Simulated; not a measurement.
## Quartz-high SiO₂ (high-temperature phase): band gap by level of theory

No measured value is used here.

| level (code) | value (eV) | cell (Å³/atom) |
|---|---|---|
| LDA | ? | 13.50 |
| PBEsol | ? | 13.81 |
| r²SCAN | 6.29 (indirect) | 13.65 |
| HSE06 | 7.49 (indirect) | 13.67 |
| PBE0 | 8.26 (indirect) | 13.67 |
| G0W0@PBEsol | 8.91 ± 0.009 (indirect) | 13.23 |
| G0W0@PBEsol+SOC | 8.90 ± 0.009 | 13.23 |

Task: What belongs in the gaps?

Result: 
- LDA, value (eV): 5.49 (indirect)
- PBEsol, value (eV): 5.54 (indirect)

Computed values are for a static lattice.  A ± on a computed value is a rough bar: the spread of its extrapolation, a floor set from checks against published values, or a statistical error. LDA, PBEsol, r²SCAN, HSE06, PBE0, G0W0@PBEsol, G0W0@PBEsol+SOC: symmetry holds this phase in the static calculation, where it need not be a minimum. Values are at the level's own relaxed cell; G0W0@PBEsol at the measured cell; G0W0@PBEsol+SOC at the measured cell. Cutoffs and k meshes differ between the levels. The program's density-functional and Hartree–Fock values are scalar-relativistic unless marked +SOC, with PAW data made under PBE.
